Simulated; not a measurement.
Take KMgF3 in the cubic perovskite structure (space group Pm-3m, No. 221; a = 3.991 Å) as the base.

It is then changed as follows: cell and atoms relaxed at a pressure of 1.5 GPa.

Levels (PAW): PBEsol (420 eV, scalar-relativistic without spin-orbit coupling); HSE06 (420 eV, no SOC).

The geometry is relaxed with PBEsol.

```
Property           Value
---------------  -------
PBEsol band gap  7.26 eV
```

Problem. How does going to HSE06 change the band gap?

Solution. The band gap goes up by 2.44 eV to 9.70 eV.

Single points use the geometry relaxed with PBEsol. HSE06 gaps are upper bounds (no full band path). Load acts through the strain it causes; cell and atoms are relaxed under it. Stability against distortions was not tested.
